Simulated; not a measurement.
Abridged output:

```
Relaxation: its limit of steps is 50 (relax.max_steps)
Pseudopotential: Tl, paw, valence charge 13
Pseudopotential: Br, paw, valence charge 7
Crystal: 2 atoms, lattice volume = 56.036 Å³
Basis set: ecut = 420 eV, 1085 PW (Γ), exchange–correlation on 54×54×54 points (8 copies of the dense FFT grid, shifted against one another)
Bands: 14, of which v1, the nominal top of the filled ones, is band 10 counted from 1 (9 counted from 0)
Symmetry: 16 space group operations
k-points: 75 of 729
Functional: x = slater, c = lda
SCF iter   1: F=—  HF=-13841.931593 eV  |F-HF|=—  |Δ(HF+E_count)|=         —  Δρ=4.68e-3  dr2=1.20e-2  ethr=1.77e-3  ⟨swp⟩=6.2  Hψ=5935  notcnv=0
SCF iter   2: F=—  HF=-13841.926073 eV  |F-HF|=—  |Δ(HF+E_count)|=   5.52e-3  Δρ=1.81e-3  dr2=9.45e-4  ethr=5.98e-5  ⟨swp⟩=2.3  Hψ=2415  notcnv=0
SCF 1 converged in 7 iterations: F = -13841.925785 eV  dr2 = 6.32e-11
relax step   1: F+E_penalty+E_count = -13841.92578493 eV  Δ(F+E_penalty+E_count) = +0.000e0 eV  max|allowed force component| = 1.874e-30 eV/Å  Δτ_max = 0.0000 Å  (7 SCF iters, accepted)
SCF converged after 7 iterations
Free energy (F): -13841.925785 eV
Internal energy: -13841.925785 eV  (E = F + TS)
E sigma→0 (E₀):  -13841.925785 eV
Fermi energy:    7.202376 eV
--- Forces (eV/Å), atoms counted from 1 ---
  atom   1  Tl    -0.00000000     0.00000000     0.00000000
  atom   2  Br     0.00000000     0.00000000     0.00000000
--- Stress (GPa, compression-positive) ---
        0.253041       0.000000       0.000000
        0.000000       0.253041       0.000000
        0.000000       0.000000       0.509201
  P = ⅓ Tr σ = 0.3384 GPa (3.384 kbar)
--- Relaxed structure (1 steps of the walk, 1 accepted, 0 SCFs on fresh bases) ---
  atoms:
    - { symbol: Tl, position: [0.0, 0.0, 0.0] }
    - { symbol: Br, position: [0.5, 0.5, 0.5] }
```

Problem. What was computed, and what are the main results?

Solution. TlBr, 2 atoms in the cell, with LDA (PAW, spin-orbit coupling left out). The last SCF converged to F = -13841.925785 eV, or -6920.9629 eV per atom, at a pressure of 0.34 GPa. The total energy compares only with runs of the same code, potentials and settings.

Spin-orbit coupling, missing from the scalar runs, can matter with Tl. The cells carry an imposed strain or load. No phonon test of stability was made. The cell was made from TlBr in the CsCl type structure (space group Pm-3m, No. 221) by this change: uniaxial strain ε_zz = −1.00 %.

Keys are those of the program.
